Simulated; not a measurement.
The starting structures come from a database of crystals and need not be the phases stable at ambient conditions.

By PBEsol, the system below comes out a metal.

The ballistic (Sharvin) conductance counts the channels at the Fermi level: G/A = (e²/h) × channels of both spins per area.

Consider the following.

```xyz
2
Lattice="2.9429 0.0000 0.0000 0.0000 4.1620 0.0000 1.4715 2.0810 1.4715" Properties=species:S:1:pos:R:3 pbc="T T T"
V      0.0000     0.0000     0.0000
C      0.0000     2.0810     0.0000
```

The cell is taken as given; by PBEsol it stands under a pressure of -10.0 GPa.

The current flows along the normal of the first two printed cell vectors, the (110) plane of the conventional cell. No spin-orbit coupling; the value is a mean over 0.1 eV about the Fermi level.

Problem. Predict the ballistic conductance per area from the program with PBEsol.

Solution. 1.2 × 10¹⁵ S/m² for both spins.
